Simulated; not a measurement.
A structure of fluorographene on graphane (layers strained to one cell) off equilibrium:

```yaml
crystal:
  lattice:
    - [2.53281, 0.00000, 0.00000]
    - [-1.26641, 2.19348, 0.00000]
    - [0.00000, 0.00000, 26.33500]
  atoms:
    - { symbol: C, position: [0.33333, 0.66667, 0.38352] }
    - { symbol: C, position: [0.66667, 0.33333, 0.40204] }
    - { symbol: H, position: [0.33333, 0.66667, 0.34175] }
    - { symbol: H, position: [0.66667, 0.33333, 0.44381] }
    - { symbol: C, position: [0.66667, 0.33333, 0.59001] }
    - { symbol: C, position: [0.00000, 0.00000, 0.60699] }
    - { symbol: F, position: [0.66667, 0.33333, 0.53874] }
    - { symbol: F, position: [0.00000, 0.00000, 0.65826] }
```

Level of theory: PBE+D3(BJ) (plane waves to 420 eV, PAW). No spin–orbit coupling. Its k-point mesh 15×15×1, Fermi–Dirac width 0.01 eV. A dipole correction is on.

What forces act on the atoms (eV/Å, in the order given)?


```
atom     Fx     Fy      Fz
----  -----  -----  ------
C1    0.000  0.000   1.052
C2    0.000  0.000  -1.008
H3    0.000  0.000  -0.172
H4    0.000  0.000   0.109
C5    0.000  0.000  -0.849
C6    0.000  0.000   0.879
F7    0.000  0.000  -1.484
F8    0.000  0.000   1.476
```
